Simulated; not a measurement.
Start from SrZrO$_{3}$ (space group P4mm, No. 99; a = 4.111 Å, c = 4.192 Å; a cell from a computed database, its experimental status unchecked).

The change: hydrostatic tension (pressure −1 GPa).

Levels (PAW): PBEsol (420 eV, scalar-relativistic without spin-orbit coupling); HSE06 (420 eV, no spin-orbit coupling).

The geometry is relaxed with PBEsol.

- PBEsol lowest conduction level above the VBM at special points = Γ 3.34 eV; Z 3.70 eV; X 4.22 eV

With HSE06 at the same geometry, the lowest conduction level above the VBM at special points becomes Γ 4.94 eV; Z 5.32 eV; X 5.83 eV (PBEsol: Γ 3.34 eV; Z 3.70 eV; X 4.22 eV).

Single points use the geometry relaxed with PBEsol. The hybrid gap comes from the SCF mesh plus the semilocal run's edge points and a few special points and is an upper bound. The levels and masses belong to the bands next to the band gap. Load acts through the strain it causes; cell and atoms are relaxed under it. No phonon test of stability was made.
